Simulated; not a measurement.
# Response to strain in RbCl

The parent structure is RbCl in the rock salt structure (space group Fm-3m, No. 225; a = 6.614 Å). Axes: x, y, z lie along the cube axes.

Strains are applied to the cell and any free atomic positions relax; under biaxial strain the out-of-plane vector relaxes too; under stress the whole cell relaxes.

Method: plane-wave PAW DFT at the r2SCAN level (unnamed code 500 eV), no spin-orbit coupling.

Notes on the quantities. energy relative to the base: free energy F.

| change | electron mass | energy relative to the base | band gap |
|---|---|---|---|
| base | 0.43 mₑ (at Γ) | 0 meV/atom | 5.55 eV |
| biaxial strain −3.15 %, plane normal [001], relaxed out of plane | 0.39 mₑ out of plane, 0.44 mₑ in plane (at Γ) | +12 meV/atom | 5.70 eV |
| biaxial strain −2.39 %, plane normal [111], relaxed out of plane | 0.43 mₑ (at Γ) | +2.8 meV/atom | 5.58 eV |
| biaxial strain −2.12 %, plane normal [111], relaxed out of plane | 0.43 mₑ (at Γ) | … | 5.58 eV |
| isotropic strain −5.71 % | 0.40 mₑ (at Γ) | +71 meV/atom | 6.18 eV |
| isotropic strain −0.84 % | 0.43 mₑ (at Γ) | +1.3 meV/atom | 5.63 eV |
| isotropic strain −0.58 % | 0.43 mₑ (at Γ) | +0.6 meV/atom | 5.61 eV |
| uniaxial strain ε_zz = +0.51 % | 0.43 mₑ (at Γ) | +0.1 meV/atom | 5.53 eV |
| uniaxial strain ε_zz = +2.85 % | 0.42 mₑ along z, 0.45 mₑ across (at Γ) | +3.2 meV/atom | 5.45 eV |
| uniaxial stress, 2 GPa tension along z | 0.40 mₑ along z, 0.50 mₑ across (at Γ) | +34 meV/atom | 5.23 eV |

Task: What belongs in the blanks?

Result: 
- biaxial strain −2.12 %, plane normal [111], relaxed out of plane, energy relative to the base: +2.2 meV/atom

Effective masses come from finite differences of ±0.01 Å⁻¹. Gaps are read on the SCF mesh and a high-symmetry path. Beyond what the load breaks, stability against distortions was not tested.
